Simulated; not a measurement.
**L1₂ (Cu3Au-type) Pt3Co**

Computed with B3LYP (VWN-RPA form) (plane waves, PAW).

Settings: plane-wave cutoff 460 eV, 8×8×8 k mesh, Fermi–Dirac smearing 0.05 eV, spin-polarised with parallel moments, scalar-relativistic PAW data made under PBE.

Cell: relaxed at this level.

```yaml
volume_per_atom: 15.35 Å³/atom
bulk_modulus: 180 GPa
equilibrium_lattice_constant_a: 3.945 Å
magnetic moment (largest site, within a sphere): 2.42 μB
```

Moments are spin moments.

Spin–orbit coupling is not included.

It cost about 3 core-hours (a rough figure) of CPU time.
